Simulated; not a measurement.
Start of a relaxation of wurtzite AlN, (10-10) cell, strained to ZnO (held in plane at the lattice of ZnO):

```
CELL_PARAMETERS angstrom
      3.27949     0.00000     0.00000
      0.00000     5.29381     0.00000
      0.00000     0.00000     5.19805
ATOMIC_POSITIONS crystal
  Al 0.00000 0.00000 0.00000
  N  0.00000 0.37600 0.00000
  Al 0.50000 0.50000 0.16667
  N  0.50000 0.87600 0.16667
  Al 0.50000 0.00000 0.50000
  N  0.50000 0.37600 0.50000
  Al 0.00000 0.50000 0.66667
  N  0.00000 0.87600 0.66667
```

Level of theory: PBE (plane waves to 420 eV, PAW). Scalar-relativistic, without spin–orbit coupling. Its k-point mesh 9×6×6, Fermi–Dirac width 0.01 eV.

Held fixed: cell quantities a, b, angles; free forces relaxed under 0.01 eV/Å.

**Question.** What does it relax into, and how much energy is released?

**Answer.** The energy falls by 0.104 eV, and the end has space group Cmc2_1, which the start had and the run cannot lower.

```
CELL_PARAMETERS angstrom
      3.27949     0.00000     0.00000
      0.00000     5.29381     0.00000
      0.00000     0.00000     5.27507
ATOMIC_POSITIONS crystal
  Al 0.00000 0.99998 0.00160
  N  0.00000 0.37602 0.00688
  Al 0.50000 0.49998 0.16506
  N  0.50000 0.87602 0.15979
  Al 0.50000 0.99998 0.50160
  N  0.50000 0.37602 0.50688
  Al 0.00000 0.49998 0.66506
  N  0.00000 0.87602 0.65979
```
